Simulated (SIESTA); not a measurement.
SIESTA run on BaTiO3 (Amm2, 5 atoms in the cell): self-consistent single point.

Method: LDA PW92, numerical atomic orbitals TZP, PseudoDojo LDA standard norm-conserving potentials (rewritten from UPF to PSML) in SIESTA 5.4.2.

```xyz
5
Lattice="3.9828 0.0000 0.0000 0.0000 2.8373 2.8473 0.0000 -2.8373 2.8473" Properties=species:S:1:pos:R:3 pbc="T T T"
Ba     0.0000     0.0000     0.0000
Ti     1.9914     0.0000     2.9441
O      0.0000     0.0000     2.7847
O      1.9914    -1.3840     4.2620
O      1.9914     1.3840     4.2620
```

Reference input (self-consistent single point, DFT, LDA PW92, numerical atomic orbitals TZP, PseudoDojo LDA standard norm-conserving potentials (rewritten from UPF to PSML)): XC.functional = LDA; XC.authors = PW92; potentials = PseudoDojo LDA standard; PAO.BasisSize = TZP; PAO.EnergyShift = 0.01 Ry; MeshCutoff = 400 Ry; kgrid.MonkhorstPack = 8 8 8 shifted by 0.5 0.5 0.5; OccupationFunction = MP; OccupationMPOrder = 0; ElectronicTemperature = 0.1 eV; MaxSCFIterations = 150; SCF.Mixer.Method = Pulay. This run's input differs from it in these lines:

```diff
@@ -30,3 +30,3 @@
 PAO.EnergyShift              0.01 Ry
-MeshCutoff                   400 Ry
+MeshCutoff                   160 Ry
 %block kgrid.MonkhorstPack
```

The program printed (abridged):

```
        iscf     Eharris(eV)        E_KS(eV)     FreeEng(eV)     dDmax    Ef(eV) dHmax(eV)
   scf:    1    -3683.386180    -3720.120000    -3720.120000  2.661219 -7.637854 15.809063
   scf:    2    -3731.630610    -3726.257441    -3726.257441  0.289531 -5.198403 11.582858
   scf:    3    -3724.476279    -3731.038354    -3731.038354  0.536008 -7.163642  5.303047
   scf:    4    -3732.890394    -3732.648865    -3732.648865  0.081637 -7.571636  1.161935
   scf:    5    -3732.754319    -3732.709447    -3732.709447  0.165913 -6.879647  0.273615
   [... 6 lines left out ...]
   scf:   12    -3732.712517    -3732.712516    -3732.712516  0.000056 -6.853652  0.005697
   scf:   13    -3732.712517    -3732.712517    -3732.712517  0.000100 -6.852467  0.000698
   scf:   14    -3732.712517    -3732.712517    -3732.712517  0.000129 -6.852202  0.000119
   scf:   15    -3732.712517    -3732.712517    -3732.712517  0.000008 -6.852191  0.000075
SCF Convergence by DM+H criterion
max |DM_out - DM_in|         :     0.0000080168
max |H_out - H_in|      (eV) :     0.0000751392
SCF cycle converged after 15 iterations

Using DM_out to compute the final energy and forces

siesta: E_KS(eV) =            -3732.7125

siesta: E_KS - E_eggbox =     -3732.7125

siesta: Atomic forces (eV/Ang):
     1    0.000000   -0.000000    0.262638
     2   -0.000000   -0.000000    0.212686
     3   -0.000000    0.000000    0.276902
     4    0.000000    0.198212   -0.407542
     5    0.000000   -0.198212   -0.407542
   Tot   -0.000000   -0.000000   -0.062858
   Max    0.407542
   Res    0.200274    sqrt( Sum f_i^2 / 3N )
   Max    0.407542    constrained

Stress tensor Voigt[x,y,z,yz,xz,xy] (kbar):       69.51       71.65       77.10       -0.00       -0.00       -0.00
   [... lines left out ...]
siesta: FreeEng =     -3732.712517
   [... lines left out ...]
siesta:     0.043382   -0.000000   -0.000000
siesta:    -0.000000    0.044722   -0.000000
siesta:    -0.000000   -0.000000    0.048125

siesta: Cell volume =         64.350115 Ang**3

siesta: Pressure (static):
siesta:                Solid            Molecule  Units
siesta:          -0.00049457         -0.00035657  Ry/Bohr**3
siesta:          -0.04540966         -0.03273875  eV/Ang**3
siesta:         -72.75429638        -52.45325966  kBar
```

The run converged in 15 iterations. Against the reference run the free energy is nearly the same (within 1 meV/atom), the pressure goes from -7.10 to -7.28 GPa, the largest force goes from 0.414 to 0.453 eV/Å and the gap on the mesh stays at 2.050 eV.

The starting cell comes from a database of published, mostly measured structures (it also holds non-ambient and calculated ones), without a prior relaxation at this level. Values carry the incompleteness of an atom-centred basis. The basis of the alkali or alkaline-earth atoms may lack their empty d shell, which can raise the gap. The shifted mesh does not hold Γ, so a gap read on it misses any band edge there.

Cost on one core of a shared machine: roughly 70 s.
